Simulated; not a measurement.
Cell and atoms of amorphous Si16O24C12H32:

```xyz
84
Lattice="10.7447 0.1748 -0.1912 0.1748 11.5264 -0.6456 -0.1912 -0.6456 11.1239" Properties=species:S:1:pos:R:3 pbc="T T T"
Si     4.3232     0.4201     6.4981
Si     3.5790     0.4583     4.2128
Si     7.6061     2.9948     4.0631
Si     6.3593    -0.2930     7.4804
Si     3.9806     7.0582     6.0094
Si     5.1644     4.2593     5.5004
Si     9.3559     0.9551     3.1833
Si     5.4490     2.6004     8.0468
Si     0.9401     0.7282    -0.0006
Si     8.4110     2.1449     7.2835
Si     6.4315     0.2422     3.0439
Si     1.5394     8.6457    10.1551
Si     6.9944     9.1622     0.9006
Si     5.1060     9.0757     6.9646
Si     5.6670     6.2720    10.4307
Si     3.4370     1.5096     0.8042
O      5.7986     8.4295     0.0354
O      4.9081     0.8136     3.2614
O      8.4357     9.0844     0.0775
O      9.7511    10.8574     2.4064
O      5.8347     3.7424     6.9197
O     10.4970     1.7552     2.2965
O      5.0702     5.8851     5.4860
O      9.4914     1.3621     4.7898
O      9.8675     1.1430     7.5948
O      2.2298     0.5475    10.6259
O      4.0895     3.0320     0.6638
O      6.5962    10.7304     1.1050
O      2.4256     1.5379     3.5569
O      3.0620     6.1985     7.1081
O      1.7480     8.2796     8.5778
O      3.0975     9.6840    -0.1502
O      7.9938    10.6608     6.2119
O      4.1229     1.7726     7.5020
O      0.5969    10.0246    10.3035
O     10.3813     0.9639     9.7694
O      6.1704     3.7534     4.2982
O      2.5191    10.3375     7.1512
O      5.1295     3.4078     9.4310
O      7.2041     6.0819     9.8253
C      3.6822    10.3895     6.7035
C      9.0496     3.8093     7.8193
C      6.9352     1.4300     8.1904
C      2.2676     5.6621     2.1644
C      0.8648     1.3624     1.7415
C      8.4174     8.1589     9.8616
C      7.6541     1.6249     2.7482
C      8.2525     1.8366     5.4271
C      3.1441    10.2472     3.2544
C     -0.1149     0.5893     8.7016
C      7.9305     7.0834     9.2283
C      2.1518     1.4175     2.2208
H      2.4642     6.7731     7.6366
H      7.1995     1.3626     9.2591
H      7.9259     9.7878     5.7932
H      3.0823    10.0242     2.1803
H      6.9792    10.9636     3.5954
H      5.7006     5.8806     0.3549
H      0.9883     8.1777    -0.3417
H      4.5774     0.5950     0.6657
H      9.2091     3.8584     8.9045
H      3.8441     3.6365     5.2653
H      2.0645     9.0413     7.9841
H      2.1441    10.1246     3.6949
H      5.7051     9.4290     5.5782
H      0.8100     0.0646     8.3915
H      8.1498     6.9385     8.1700
H      7.2117     8.4995     2.2052
H      9.0335     8.8784     9.3237
H      2.8232     5.7270     1.2190
H      3.5825     3.7690     1.0460
H      9.7367    10.4369     1.5291
H      3.7981     9.5041     3.7365
H      7.5331     0.9941     5.4351
H      3.9479     9.2186    -0.2633
H      2.6450     6.4314     2.8479
H      8.3109     4.5762     7.5583
H      1.2042     5.8312     1.9637
H      4.6049     6.2933     9.3992
H      7.5946     1.9849     1.7115
H      9.9952     4.0403     7.3089
H      2.3901     4.6792     2.6380
H      4.7151     2.9575    10.1989
H      8.6387     4.0243     3.7482
```

Method: PBE, scalar-relativistic without spin-orbit coupling (plane waves to 420 eV, PAW).

It comes from a melt-quench run on a machine-learned potential (CHGNet), relaxed afterwards by DFT. O atoms were pushed apart under 1.9 Å during the dynamics, to hinder bonds among them. The hot cell started wider than the set density and was brought back towards it in steps. It is the lowest in DFT energy of 2 quenches. It is a model cell: composition and starting density were chosen by hand, and all elements were melted together. No dispersion term was used. Its density started from a set value of 1.35 and ended at 1.22 g/cm³. Cooling (nominally 500 K/ps over its main leg) ran many orders faster than in experiment, which tends to leave more defects and strain. Values belong to this one cell and scatter from quench to quench. Volume and shape were free in the relaxation.

Cut-offs for bonds: Si-Si 2.60 Å, Si-O 1.98 Å, Si-C 2.19 Å, Si-H 1.72 Å, O-O 1.58 Å, O-C 1.66 Å, O-H 1.22 Å, C-C 1.78 Å, C-H 1.32 Å, H-H 0.90 Å. Two cations that share two anions don't count as bonded, nor two that share one unless they lie closer than Si-Si 2.38 Å, Si-C 2.00 Å, C-C 1.63 Å.

### Question
Give the coordination numbers, mean bond lengths and angles.

### Answer

```
Item                                                    Value
-----------------------  ------------------------------------
Mean coordination of Si            3.94 (1 with 3, 15 with 4)
Mean coordination of O             1.96 (1 with 1, 23 with 2)
Mean coordination of C              3.50 (6 with 3, 6 with 4)
Mean coordination of H                       1.00 (32 with 1)
Mean Si-O bond           1.665 Å (spread 0.036 Å, 32 counted)
Mean C-H bond            1.099 Å (spread 0.005 Å, 16 counted)
Mean Si-C bond           1.898 Å (spread 0.033 Å, 14 counted)
Mean Si-H bond            1.489 Å (spread 0.023 Å, 9 counted)
Bond angle at Si                    mean 108.6°, spread 11.8°
Bond angle at O                     mean 125.5°, spread 10.0°
Bond angle at C                      mean 112.9°, spread 7.4°
```

### Question
Which atoms depart from the most common coordination of their element? Carbon is split evenly between 3 and 4: for it, list the four-coordinate atoms, though these are ordinary tetrahedral carbons and not defects.

### Answer
Si5 has 3 (O30 1.67 Å, O23 1.68 Å, Si14 2.50 Å); O38 has 1 (C41 1.25 Å); C42 has 4 (H77 1.10 Å, H61 1.10 Å, H81 1.10 Å, Si10 1.86 Å); C43 has 4 (H54 1.10 Å, Si10 1.87 Å, Si8 1.90 Å, Si4 1.95 Å); C44 has 4 (H78 1.10 Å, H76 1.10 Å, H82 1.10 Å, H70 1.10 Å); C47 has 4 (H80 1.10 Å, Si11 1.87 Å, Si7 1.88 Å, Si3 1.90 Å); C48 has 4 (H74 1.11 Å, O24 1.47 Å, Si10 1.89 Å, Si3 1.90 Å); C49 has 4 (H56 1.10 Å, H64 1.10 Å, H73 1.10 Å, Si2 1.87 Å).
